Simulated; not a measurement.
Take InAgTe2 in the chalcopyrite structure (space group I-42d, No. 122; a = 6.569 Å, c = 12.999 Å) as the base. Axes: x, y, z lie along a, b, c of the conventional cell.

Calculations: PBE (PAW, without spin-orbit coupling).

One thing is altered: uniaxial strain ε_xx = −0.75 %, all other strain components held at zero, atoms relaxed at fixed cell.

Question: Predict the stress tensor and what it implies for the stiffness.

Answer: Stress of the strained cell less that of the base (GPa, compression positive):
```
   0.36    0.00    0.00
   0.00    0.24    0.00
   0.00    0.00    0.24
```

Then −Δσ_ii/ε with ε = -0.0075 gives relaxed-ion elastic constants: C11 ≈ 48 GPa.

Stability against distortions was not tested.
